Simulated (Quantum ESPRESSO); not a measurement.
Quantum ESPRESSO 7.5, DFT, PBE, plane waves, PseudoDojo 0.5 standard norm-conserving PBE (local tails restored to the Coulomb form): fcc Ni, 1 atom, spin-polarised from a ferromagnetic start (nspin = 2, starting_magnetization 0.1 on Ni). Basis and mesh were picked for this test and aren't claimed converged.

```json
{
 "cell": "2.49, 2.49, 2.49 Å; 60, 60, 60°",
 "task": "scf",
 "k mesh": "15×15×15",
 "ecutwfc": "98 Ry",
 "ecutrho": "392 Ry",
 "occupations": "smearing",
 "smearing": "mv",
 "degauss": "0.02 Ry",
 "conv_thr": "1e-09 Ry",
 "tprnfor": "true",
 "tstress": "false",
 "k-point pools (-nk)": "2",
 "diagonalization": "david (default)",
 "mixing_mode": "plain (default)",
 "mixing_beta": "0.7 (default)",
 "mixing_ndim": "8 (default)",
 "k-points computed (for each spin)": "120",
 "bands": "13",
 "electrons": "18",
 "G-vectors of the density": "9721",
 "FFT grid": "30×30×30",
 "symmetry_operations": "48"
}
```

Hardware: Intel Xeon 6 (Granite Rapids), 96 cores on 1 socket, 2 hardware threads a core, 3 L3 cache groups, 3 NUMA nodes.

Run on 48 ranks, it takes 4.0 s from launch to exit:

```bash
OMP_NUM_THREADS=1 mpirun -np 48 pw.x -nk 2 -in pw.in
```

From its output:

```
     Parallel version (MPI & OpenMP), running on      48 processor cores
     Number of MPI processes:                48
     Threads/MPI process:                     1
     K-points division:     npool     =       2
     R & G space division:  proc/nbgrp/npool/nimage =      24
     Subspace diagonalization in iterative solution of the eigenvalue problem:
     a serial algorithm will be used
     Using Slab Decomposition
     number of atoms/cell      =            1
     number of electrons       =        18.00
     number of Kohn-Sham states=           13
     kinetic-energy cutoff     =      98.0000  Ry
     charge density cutoff     =     392.0000  Ry
     scf convergence threshold =      1.0E-09
     mixing beta               =       0.7000
     number of iterations used =            8  plain     mixing
     48 Sym. Ops., with inversion, found
     number of k points=   120  Marzari-Vanderbilt smearing, width (Ry)=  0.0200
     Dense  grid:     9721 G-vectors     FFT dimensions: (  30,  30,  30)
     Estimated max dynamical RAM per process >       3.36 MB
     Estimated total dynamical RAM >     156.62 MB
...
     init_run     :      0.17s CPU      0.18s WALL (       1 calls)
     electrons    :      2.76s CPU      2.88s WALL (       1 calls)
     forces       :      0.01s CPU      0.01s WALL (       1 calls)

     Called by init_run:
     wfcinit      :      0.08s CPU      0.09s WALL (       1 calls)
     potinit      :      0.00s CPU      0.00s WALL (       1 calls)
     hinit0       :      0.09s CPU      0.09s WALL (       1 calls)

     Called by electrons:
     c_bands      :      2.37s CPU      2.47s WALL (      10 calls)
     sum_band     :      0.37s CPU      0.39s WALL (      10 calls)
     v_of_rho     :      0.01s CPU      0.01s WALL (      10 calls)
     mix_rho      :      0.00s CPU      0.00s WALL (      10 calls)

     Called by c_bands:
     init_us_2    :      0.02s CPU      0.02s WALL (    2640 calls)
     cegterg      :      2.11s CPU      2.20s WALL (    1200 calls)

     Called by *egterg:
     cdiaghg      :      0.32s CPU      0.33s WALL (    3384 calls)
     h_psi        :      1.64s CPU      1.71s WALL (    3624 calls)
     g_psi        :      0.00s CPU      0.00s WALL (    2304 calls)

     Called by h_psi:
     h_psi:calbec :      0.07s CPU      0.07s WALL (    3624 calls)
     vloc_psi     :      1.55s CPU      1.62s WALL (    3624 calls)
     add_vuspsi   :      0.01s CPU      0.01s WALL (    3624 calls)

     General routines
     calbec       :      0.07s CPU      0.08s WALL (    4104 calls)
     fft          :      0.09s CPU      0.09s WALL (     207 calls)
     ffts         :      0.00s CPU      0.00s WALL (      20 calls)
     fftw         :      1.77s CPU      1.85s WALL (   88650 calls)

     Parallel routines

     PWSCF        :      3.18s CPU      3.32s WALL
```

Times are wall-clock medians of two to five runs, from launch to exit, with nothing else on the machine. Unless noted, each process is bound to its own block of adjacent cores. The build: conda-forge: Open MPI 5.0, OpenMP, OpenBLAS 0.3.34 (pthreads), FFTW, ScaLAPACK, ELPA; another build can shift the numbers. Scratch files lie in a memory file system.

### Question
What holds this run back, and which change relieves it on the same cores with the result kept within 1.0 meV/atom in energy, 0.020 μB/atom in absolute magnetization?

### Answer
The largest part is FFTs of H·ψ (vloc_psi), 41 % of the time from launch to exit. One change that relieves it (others may too): going from -nk 2 to -nk 24, one of the fastest among the values tried that keep the result: 4.0 s to 1.7 s (2.3× as fast). The largest move is in FFTs of H·ψ (vloc_psi): 1.6 s to 0.44 s. These two results differ by: energy equal as printed, absolute magnetization equal as printed. Others tried: -nk 16 (1.7 s); -nk 48 (1.8 s); -nk 8 (1.8 s); -nk 12 (1.9 s); -nk 6 (2.0 s); -nk left out (the program takes 4) (2.4 s); -nk 4 (2.4 s); -nk 3 (2.7 s); -nk 1 (8.3 s). Repeats scatter by up to 5 %. Launch, exit and the like take 0.65 s of the 1.7 s.
